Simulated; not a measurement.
## zinc-blende BP: the defect O interstitial

Method: PBE, PAW (plane waves to 420 eV). A 2×2×2 supercell of 64 sites was used; the energies come from a 2×2×2 shifted sampling of its zone. Site at the start: void with 4B nearest. Finite-size correction: monopole term and site-potential alignment. Dielectric constants: PBE linear response of the host. Host gap at this level: 1.25 eV. Finite-size and sampling errors can reach tenths of an eV here. The semilocal functional narrows the gap, so deep levels can fall outside it. Spin–orbit coupling is left out. Each state is the lowest found from its start.

Formation energies E_f are given with the Fermi level at the valence-band maximum. Chemical conditions: B-rich (Δμ(O) = -3.78 eV, bounded by B12P2 (R-3m), B6P (R-3m), B2O3 (P3_121); only phases computed here count, gases as isolated molecules at 0 K); P-rich (Δμ(O) = -3.37 eV, bounded by B2O3 (P3_121); only phases computed here count, gases as isolated molecules at 0 K). Reference phases: O: O2 molecule in a box.

The name describes the start; the neighbours show where the added atom ended.

```json
[
 {"charge": "+1*", "moment (μB)": "quenched", "largest move off a lattice site (Å)": "0.44", "neighbours of the added atom at the end (Å)": "B 1.39, P 1.56, B 2.37, P 2.46, P 2.48", "image correction with alignment (eV)": "–", "E_f, B-rich (eV)": "–", "E_f, P-rich (eV)": "–"},
 {"charge": "0", "moment (μB)": "not spin-polarised", "largest move off a lattice site (Å)": "0.44", "neighbours of the added atom at the end (Å)": "B 1.40, P 1.55, B 2.37, P 2.41, P 2.53", "image correction with alignment (eV)": "0.00", "E_f, B-rich (eV)": "3.85", "E_f, P-rich (eV)": "3.44"},
 {"charge": "−1*", "moment (μB)": "quenched", "largest move off a lattice site (Å)": "0.49", "neighbours of the added atom at the end (Å)": "B 1.40, P 1.57, P 2.32, B 2.48, B 2.54", "image correction with alignment (eV)": "–", "E_f, B-rich (eV)": "–", "E_f, P-rich (eV)": "–"},
 {"charge": "−2*", "moment (μB)": "not spin-polarised", "largest move off a lattice site (Å)": "0.52", "neighbours of the added atom at the end (Å)": "B 1.40, P 1.58, P 2.33, B 2.48, B 2.53", "image correction with alignment (eV)": "–", "E_f, B-rich (eV)": "–", "E_f, P-rich (eV)": "–"}
]
```

* At this level the carrier isn't localised at the defect: at charge +1 holes occupy the valence band; at charge −1 electrons occupy the conduction band; at charge −2 electrons occupy the conduction band. Such a state is shallow or no state of the defect, and this cell gives it no level.

Starting moments that weren't kept: charge +1 began with 1 μB and ended with 0.0; charge −1 began with 1 μB and ended with 0.0.

Only this starting site was run, once per charge, so another site could be lower in energy.

Flagged in the runs: a doubtful potential alignment, a strain field that reaches the edge of the cell.
